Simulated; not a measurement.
Relaxation of the outer planes of the (211) surface of fcc La in its 1x1 cell, outermost plane spacing 1.08 Å in the ideal cut.

Method: PBE (plane waves to 420 eV, PAW).

Model: 10-atom slab, 9.7 Å thick at the start (thin: gaps and levels are the slab's own), 10x4x1 mesh, Fermi-Dirac 0.1 eV, dipole correction, all atoms relaxed; symmetry of the start imposed; no spin, no spin-orbit, no U.

```
plane  atoms  bulk spacing to the next (Å)  relaxed spacing (Å)  change (%)  rumpling (Å)
-----  -----  ----------------------------  -------------------  ----------  ------------
1         La                         1.079                    ?           ?          0.00
2         La                         1.079                1.216        12.7          0.00
```

### Question
What belongs in the gaps?

### Answer

- 1, relaxed spacing (Å): 0.848
- 1, change (%): -21.4
